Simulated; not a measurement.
Band-edge transport in semiconductors and insulators: Bi$_{2}$Te$_{3}$ (R-3m) under several functionals (unnamed code without spin-orbit coupling). The PBE cell:

```
Bi2Te3
1.0
    2.19377     1.26657    10.09306
   -2.19377     1.26657    10.09306
    0.00000    -2.53315    10.09306
Bi Te
2 3
Direct
  0.59984   0.59984   0.59984
  0.40016   0.40016   0.40016
  0.79068   0.79068   0.79068
  0.20932   0.20932   0.20932
  0.00000   0.00000   0.00000
```

| Functional | cell relaxed with | volume (Å³/atom) | band gap | electron conductivity mass | hole conductivity mass | Seebeck coefficient, n-type 1e19 cm⁻³ |
|---|---|---|---|---|---|---|
| PBE | PBE+d3bj | 33.65 | 0.26 eV | 0.130 mₑ | 0.104 mₑ | -133 μV/K |
| r2SCAN | PBEsol+d3bj | 31.84 | ? | ? | ? | ? |

Task: Given the cheaper levels, estimate the r2SCAN row.

Result: 
- r2SCAN, band gap: 0.44 eV
- r2SCAN, electron conductivity mass: 0.116 mₑ
- r2SCAN, hole conductivity mass: 0.059 mₑ
- r2SCAN, Seebeck coefficient, n-type 1e19 cm⁻³: -294 μV/K

For the band gap, PBE gives 0.26 eV and r2SCAN 0.44 eV: PBE lies 40 % below. The two rows use different cells (33.65 and 31.84 Å³/atom), so the differences in gap, masses and Seebeck coefficient mix the effects of functional and cell.

Masses are for dilute carriers at 300 K, harmonic means over directions unless an axis is named. Seebeck coefficients are for the stated density at 300 K, with one relaxation time for all states and whether or not that doping can be reached. Spin-orbit coupling is left out; without it the gap and masses of crystals with these elements can be far off.

PBEsol with a dispersion correction tends to overbind, so the r2SCAN row's cell may be too small, which can shift the gap and change which band valleys carry the current.
